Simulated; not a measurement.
Consider a 16-atom cell of In(P,As,Sb) started in the zinc blende structure, site fractions P 0.625, As 0.250, Sb 0.125, short-range order -0.18 among the nearest mixed sites (0 is random, a negative value favours unlike neighbours), space group Imm2 at the end, an ordered arrangement that its symmetry holds. Its start:

```
CELL_PARAMETERS angstrom
      0.00045     6.10403     6.10448
      6.10403     0.00045     6.10448
      6.10447     6.10447     0.00000
ATOMIC_POSITIONS crystal
  In 0.99303 0.99303 0.00558
  In 0.99303 0.99303 0.50836
  In 0.02485 0.50220 0.98647
  In 0.99651 0.50854 0.49747
  In 0.50220 0.02485 0.98648
  In 0.50854 0.99651 0.49747
  In 0.49101 0.49101 0.99046
  In 0.49101 0.49101 0.52751
  As 0.12339 0.12339 0.12661
  As 0.12606 0.12606 0.62394
  P  0.12447 0.62567 0.12775
  P  0.12447 0.62567 0.62211
  P  0.62567 0.12447 0.12775
  P  0.62567 0.12447 0.62211
  Sb 0.62326 0.62326 0.12674
  P  0.62682 0.62682 0.62318
```

The mixing enthalpy is taken against the end members in the zinc blende type, relaxed in the same cell and mesh.

Computed with PBE (plane waves to 420 eV, PAW). Spin–orbit coupling is left out; with elements this heavy it can move edges by tenths of an eV. Its k-point mesh 4×4×4, Fermi–Dirac width 0.01 eV.

```tsv
end member	weight	volume per atom (Å³)	PBE gap (eV)
InP	0.625	26.46	0.44
InAs	0.250	29.65	0.00
InSb	0.125	36.43	0.00
```

Predict the alloy's volume, bond lengths, mixing enthalpy and gap.


| Item | Result |
|---|---|
| volume per atom | 28.40 Å³ |
| In–P bonds (within 1.22 times the sum of covalent radii) | 2.608 Å on average, from 2.586 to 2.629 (20) |
| As–In bonds (within 1.22 times the sum of covalent radii) | 2.668 Å on average, from 2.654 to 2.677 (8) |
| In–Sb bonds (within 1.22 times the sum of covalent radii) | 2.770 Å on average, from 2.767 to 2.773 (4) |
| mixing enthalpy per site of the mixed sublattice | 53 meV |
| departure of the mean lattice parameter from Vegard's line | under 0.15 %, inside the noise of the relaxations |
| PBE gap over the mesh and listed points off it | 0.09 eV |
